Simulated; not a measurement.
CdSe in the zinc blende structure, quasi-harmonic lattice dynamics with LDA. The cell was generated from a structure type, relaxed within its symmetry, and need not be the phase found at ambient conditions. Dynamical quadrupoles are not included, which affects long acoustic waves in this non-centrosymmetric crystal.

| T (K) | α_L (10⁻⁶/K) | C_P (J/mol/K) | bulk modulus B_T (GPa) | γ |
|---|---|---|---|---|
| 50 | -3.1 | 21.6 | 57.0 | -0.82 |
| 100 | 0.3 | 36.8 | 56.3 | 0.05 |
| 150 | 2.1 | 43.1 | 55.6 | 0.26 |
| 200 | 2.9 | 45.9 | 54.9 | 0.34 |
| 300 | 3.7 | 48.1 | 53.4 | 0.40 |
| 350 | 3.9 | 48.6 | 52.7 | 0.42 |
| 550 | 4.6 | (withheld) | 49.9 | 0.46 |
| 700 | 5.1 | 49.8 | (withheld) | 0.48 |

Question: Complete the blanks.

Answer: 
- 550, C_P (J/mol/K): 49.5
- 700, bulk modulus B_T (GPa): 47.8

The crystal is held in this phase throughout; melting and phase transitions are not modelled.
